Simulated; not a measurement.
**Se, response to strain**

The reference is Se (space group P3_121, No. 152; a = 4.529 Å, c = 5.042 Å; made of chains). Axes: x lies along a and z along c of the hexagonal cell.

Strains are applied to the cell and any free atomic positions relax; under biaxial strain the out-of-plane vector relaxes too; under stress the whole cell relaxes.

The values are results of PBE (PAW; 420 eV plane waves; without spin-orbit coupling), earlier PAW set, not measurements.

Notes on the quantities. pressure: mean of the normal stresses, compression positive.

```tsv
variant	pressure	smallest direct gap	width of the top valence band	gap character
base	0.00 GPa	1.23 eV	1.28 eV	indirect, L → H
biaxial strain +1.55 %, plane normal [001], relaxed out of plane	-0.07 GPa	1.32 eV	1.16 eV	indirect, L → H
isotropic strain −3.31 %	1.72 GPa	1.40 eV	1.73 eV	indirect, L → A
uniaxial strain ε_yy = +1.56 %	-0.09 GPa	1.27 eV	–	indirect, L₂ → D₂
uniaxial stress, 0.5 GPa compression along z	–	1.35 eV	1.23 eV	indirect, L → H
```

Stability under load was not tested beyond the relaxation. No dispersion term is included, though the crystal is made of layers, chains or molecules, so its spacings can come out too wide. k-point labels follow each cell's own Brillouin zone.
